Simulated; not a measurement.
## Na3Sb: response to strain

Take Na₃Sb (space group P6_3/mmc, No. 194; a = 5.3122 Å, c = 9.4529 Å) as the base. Axes: x lies along a and z along c of the hexagonal cell.

Strains are applied to the cell and any free atomic positions relax.

The values are results of PBEsol, scalar-relativistic without spin-orbit coupling, not measurements.

Notes on the quantities. pressure: mean of the normal stresses, compression positive.

```json
[
 {"variant": "base", "electron mass": "0.076 mₑ along c, 0.061 mₑ across (at Γ)", "band gap": "0.43 eV", "volume per atom": "28.88 Å³", "pressure": "0.00 GPa"},
 {"variant": "uniaxial strain ε_zz = +0.75 %", "electron mass": "0.075 mₑ along z, 0.058 mₑ across (at Γ)", "band gap": "0.40 eV", "volume per atom": "29.09 Å³", "pressure": "-0.14 GPa"},
 {"variant": "uniaxial strain ε_zz = +1.50 %", "electron mass": "0.074 mₑ along z, 0.056 mₑ across (at Γ)", "band gap": "0.37 eV", "volume per atom": "29.31 Å³", "pressure": "-0.27 GPa"},
 {"variant": "uniaxial strain ε_zz = +2.25 %", "electron mass": "0.073 mₑ along z, 0.053 mₑ across (at Γ)", "band gap": "0.34 eV", "volume per atom": "29.53 Å³", "pressure": "-0.39 GPa"},
 {"variant": "uniaxial strain ε_zz = +3.00 %", "electron mass": "0.072 mₑ along z, 0.050 mₑ across (at Γ)", "band gap": "0.31 eV", "volume per atom": "29.74 Å³", "pressure": "-0.51 GPa"}
]
```

Spin-orbit coupling, missing from the scalar runs, can matter with Sb. Masses are band curvatures over ±0.01 Å⁻¹ around the edge. Stability against distortions was not tested.
